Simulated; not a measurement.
## Mn3GaN: response to strain

The parent structure is Mn$_{3}$GaN in the anti-perovskite structure (space group Pm-3m, No. 221; a = 3.723 Å; ferromagnetic). Axes: x, y, z lie along the cube axes.

Strains are applied to the cell and any free atomic positions relax.

Calculations: PBEsol, no SOC.

Notes on the quantities. energy relative to the base: free energy F.

```tsv
case	pressure	volume per atom	largest site moment	energy relative to the base
base	0.0 GPa	10.32 Å³	0.84 μB	0 meV/atom
isotropic strain +2.40 %	-15.6 GPa	11.08 Å³	0.96 μB	+40 meV/atom
uniaxial strain ε_zz = −0.56 %	1.5 GPa	10.26 Å³	0.84 μB	+0.5 meV/atom
uniaxial strain ε_zz = +2.79 %	-6.4 GPa	10.60 Å³	0.90 μB	+12 meV/atom
tensor shear ε_xy = +3.99 %	1.2 GPa	10.30 Å³	0.87 μB	+26 meV/atom
```

All rows are for a collinear ferromagnetic state with small moments. Real Mn$_{3}$GaN is a noncollinear, triangular antiferromagnet at low temperature, with larger Mn moments and a larger cell, so these values don't describe its ground state. Without a gap, meshes like the base's 13×13×13 leave anisotropic stresses uncertain by several tenths of a GPa, and small strain energies with them. Whether these cells are dynamically stable was not tested.
